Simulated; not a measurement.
## Unnamed-code run on Mn3Sn (P6_3/mmc, 8 atoms in the cell): self-consistent single point

Method of the run: PBE (plane waves, PAW; the unnamed code).

The input file:

Unnamed-code input:
```yaml
# Mn3Sn
crystal:
  lattice:
    - [5.670000, 0.000000, 0.000000]
    - [-2.835000, 4.910364, 0.000000]
    - [0.000000, 0.000000, 4.530000]
  atoms:
    - { symbol: Mn, position_ang: [2.835000, 3.270302, 1.132500], spin: 4.0 }
    - { symbol: Mn, position_ang: [-1.414665, 4.090333, 3.397500], spin: 4.0 }
    - { symbol: Mn, position_ang: [1.420335, 0.820031, 1.132500], spin: 4.0 }
    - { symbol: Mn, position_ang: [-0.000000, 1.640062, 3.397500], spin: 4.0 }
    - { symbol: Mn, position_ang: [4.249665, 0.820031, 1.132500], spin: 4.0 }
    - { symbol: Mn, position_ang: [1.414665, 4.090333, 3.397500], spin: 4.0 }
    - { symbol: Sn, position_ang: [-0.000003, 3.273578, 1.132500] }
    - { symbol: Sn, position_ang: [2.835003, 1.636786, 3.397500] }
basis:
  ecutwfc: 420.0 eV
kpoints:
  mp_grid: { grid: [5, 5, 5] }
hamiltonian:
  xc: pbe
  pseudopotentials: { kind: paw }
magnetization:
  spin_polarized: true
scf:
  occupations: { method: cold, width: 0.136 eV }
output:
  forces: true
  eigenvalues: true
  stress: true
```

Log, with long lists cut:

```
WARN the atoms were moved onto the symmetric positions of the space group found under crystal.symmetry.tolerance 1.0e-5 (fractional …
WARN dft: RAYON_NUM_THREADS=1 ignored (pool sized by the plan → 1); use --threads N
Pseudopotentials: kind: paw
Pseudopotential: Mn, paw, valence charge 15
Pseudopotential: Sn, paw, valence charge 14
Crystal: 8 atoms, lattice volume = 126.123 Å³
Basis set: ecut = 420 eV, 2451 PW (Γ), exchange–correlation on 80×80×64 points (8 copies of the dense FFT grid, shifted against one another)
Bands: 86, of which v1, the nominal top of the filled ones, is band 59 counted from 1 (58 counted from 0)
Symmetry: 24 space group operations
Space group: P63/mmc (ITA 194), of the structure as read, at distance tolerance 5.0e-5 Å
Magnetic group: BNS 194.263 (UNI 1493), of the structure as read, at distance tolerance 5.0e-5 Å
k-points: 15 of 125
Initial density: superposition of atomic densities (chi_scale 0.1, normalization cell)
Starting moments: Σ|m| = 24 μB on 6 of 8 sites
Initial wavefunctions: pseudopotential atomic-orbital guess
Eigensolver: davidson
Functional: x = pbe(κ = 0.804, μ = 0.2195149727645171), c = pbe(β = 0.06672455060314922)
iter 1 solved again at ethr=1.24e-3 eV; its pass at ethr=3.10e-3 eV (dr2=1.47e0 eV) is discarded
SCF iter   1: F=—  HF=-35437.293423 eV  |F-HF|=—  |Δ(HF+E_count)|=         —  Δρ=5.71e-2 (↑5.71e-2 ↓3.98e-2)  dr2=1.48e0  dr2_m=2.50e0  M=19.010 μB ∫|m|=19.704 μB  β_m=0.30  ethr=1.24e-3  ⟨swp⟩=1.9  Hψ=12514  notcnv=0
Mixer restart at iter 1: flushing history
all-band conjugate gradients solve this SCF's bands
preconditioner: auto → Kerker (q_TF=auto, 2.698 Å⁻¹)
spin=Collinear: Kerker preconditioning applied to the charge; magnetization (m = ρ↑ − ρ↓) channel mixes plain (no charge-response kernel on spin).
SCF iter   2: F=—  HF=-35437.332728 eV  |F-HF|=—  |Δ(HF+E_count)|=   3.93e-2  Δρ=2.98e-2 (↑2.54e-2 ↓2.98e-2)  dr2=8.07e-1  dr2_m=7.68e-1  M=19.292 μB ∫|m|=20.076 μB  β_m=0.47  ethr=1.24e-3  ⟨swp⟩=2.0  Hψ=3354  notcnv=0
   [... lines left out ...]
SCF iter  11: F=—  HF=-35439.675940 eV  |F-HF|=—  |Δ(HF+E_count)|=   1.32e-4  S|Δr|=    0.00e0  Δρ=2.76e-4 (↑2.08e-4 ↓2.76e-4)  dr2=9.50e-6  dr2_m=6.66e-5  M=19.067 μB ∫|m|=20.045 μB  β_m=0.92  ethr=8.86e-9  ⟨swp⟩=2.1  Hψ=4044  notcnv=0  defer=331
SCF iter  12: F=—  HF=-35439.675974 eV  |F-HF|=—  |Δ(HF+E_count)|=   3.34e-5  S|Δr|=    0.00e0  Δρ=2.35e-4 (↑2.35e-4 ↓3.77e-5)  dr2=4.96e-5  dr2_m=1.58e-5  M=19.073 μB ∫|m|=20.052 μB  β_m=0.74  ethr=8.05e-9  ⟨swp⟩=2.2  Hψ=4064  notcnv=0  defer=331
SCF iter  13: F=—  HF=-35439.675964 eV  |F-HF|=—  |Δ(HF+E_count)|=   9.89e-6  S|Δr|=    0.00e0  Δρ=1.75e-5 (↑1.62e-5 ↓1.75e-5)  dr2=3.15e-7  dr2_m=2.72e-7  M=19.073 μB ∫|m|=20.053 μB  β_m=0.78  ethr=8.05e-9  ⟨swp⟩=2.0  Hψ=3997  notcnv=0  defer=331
SCF iter  14: F=-35439.675964 eV  HF=-35439.675964 eV  |F-HF|=1.74e-8  |Δ(HF+E_count)|=   1.69e-7  S|Δr|=    0.00e0  Δρ=7.06e-6 (↑7.06e-6 ↓5.39e-6)  dr2=6.77e-8  dr2_m=3.39e-8  M=19.074 μB ∫|m|=20.054 μB  ethr=8.47e-11  ⟨swp⟩=10.5  Hψ=12745  notcnv=0
SCF 1 converged in 14 iterations: F = -35439.675964 eV  dr2 = 6.77e-8
WARN: an SCF from ferrimagnetic starting moments (-4.00, 4.00, 4.00, -4.00, 4.00, 4.00, 0.00, 0.00 Bohr magnetons, atom by atom) was not made, by what the run …
Stability not checked (fill_not_monotonic)
SCF converged after 14 iterations
Magnetization: 19.0737 μB (68.5368 up, 49.4632 down)
Absolute magnetization: 20.0626 μB (∫|ρ↑−ρ↓|, with the PAW one-centre terms)
Spin contamination: 0.3969 ħ² per cell (⟨S²⟩ above its minimum at these occupations)
Per-site moments (μB) at R_I (Å): [(3.180986686975276, 1.1519459447596172), (3.1809866869752734, 1.1519459447596174), (3.180986686975274, 1.1519459447596174), (3.1809866869752765, 1.1519459447596174), (3.1809866869752716, 1.1519459447596174), [...]
Free energy (F): -35439.675964 eV
Harris-Foulkes:  -35439.675964 eV  (|F-HF|=1.74e-8)
Internal energy: -35439.686232 eV  (E = F + TS)
E sigma→0 (E₀):  -35439.679387 eV
Entropy (-TS):   0.010268 eV (1.284 meV/atom)
Fermi energy:    15.138987 eV
--- Per-component energies (eV) ---
  E_band       = -1426.376528
  E_kinetic    = 2199.254467
  E_local      = -12712.541117  (includes V_loc(G=0)·N_el)
  E_nonlocal   = 1417.518687
  E_hartree    = 5638.193011
  E_xc         = -1440.240406
  E_vxc        = -1056.769031  (∫ρ·V_xc dr)
  E_paw        = -16102.780636  (= ΣΔE_a)
  E_vpaw       = -2550.212717  (= ΣTr[D̂ρ^β])
   [... lines left out ...]
  max |Σ_I F_I| component: 1.68e-16 eV/Å
--- Stress (GPa, compression-positive) ---
       -3.685966       0.000000       0.000000
        0.000000      -3.685966       0.000000
        0.000000       0.000000      -1.212811
  P = ⅓ Tr σ = -2.8616 GPa (-28.616 kbar)
  The stress holds the Pulay correction. Without it, at fixed plane waves, as pw.x and ABINIT print it: P = -2.9351 GPa
--- Band table (eV; the first three rows and the last of 30) ---
  k-point 0 ↑: bands = ["-65.3055", "-65.2863", "-65.2863", "-65.2835", "-65.2754", "-65.2754", "-34.1346", "-34.1331", "-34.1331", "-34.1114", "-34.1114", "-34.0935", "-34.0834", "-34.0834", "-34.0685", "-34.0401", "-34.0354", "-34.0130", [...]
  k-point 1 ↑: bands = ["-65.3034", "-65.2856", "-65.2852", "-65.2852", "-65.2765", "-65.2765", "-34.1424", "-34.1424", "-34.1245", "-34.1209", "-34.1209", "-34.0884", "-34.0698", "-34.0653", "-34.0653", "-34.0452", "-34.0350", "-34.0120", [...]
  k-point 2 ↑: bands = ["-65.2979", "-65.2911", "-65.2825", "-65.2825", "-65.2792", "-65.2792", "-34.1477", "-34.1477", "-34.1384", "-34.1384", "-34.1000", "-34.0779", "-34.0751", "-34.0586", "-34.0367", "-34.0367", "-34.0319", "-34.0195", [...]
  k-point 14 ↓: bands = ["-61.8643", "-61.8618", "-61.8590", "-61.8558", "-61.8529", "-61.8511", "-30.7710", "-30.7632", "-30.7511", "-30.7422", "-30.7289", "-30.7230", "-30.7005", "-30.6967", "-30.6765", "-30.6714", "-30.6604", "-30.6567", [...]
```

The run converged in 14 iterations.

The starting cell comes from a database of published, mostly measured structures (it also holds non-ambient and calculated ones), without a prior relaxation at this level. The magnetic order is the collinear ferromagnetic one of the typed start, with all Mn moments parallel; others were not searched systematically. Real Mn3Sn is a noncollinear antiferromagnet with its Mn moments in a triangular arrangement, which a collinear run can't represent, so the moments, forces and pressure here belong to the ferromagnetic state. The program warned that, by what it read of turns of the moments, another magnetic order lies lower. The unnamed code's pressure includes its estimate of the finite-basis (Pulay) stress.

Cost on one core of a shared machine: roughly 30 s.
